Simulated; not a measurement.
Bader charge (e) of the atoms of the slab's upper half, from the top down, for a constructed model of the (0001) surface of hcp Ti, a pseudomorphic layer of Ge in the host's stacking (bottom of the slab: a bare face, its two planes held).

Level of theory: PBE (plane waves to 420 eV, PAW).

Slab: 7 atoms, 14.0 Å thick at the start; k 15x15x1, smearing 0.1 eV, dipole-corrected; 2 atoms held, the rest relaxed; start symmetry kept, larger cells not searched; no spin, no spin-orbit, no U. In PBE it lies 0.03 eV a 1x1 cell over the lowest computed structure of the same composition (a pseudomorphic layer of Ge in the other hollow).

```
atom  depth (Å)  Bader charge (e)
----  ---------  ----------------
Ge7        0.00             -0.37
Ti6        2.31              0.39
Ti5        4.58              0.05
Ti4        6.94             -0.02
```
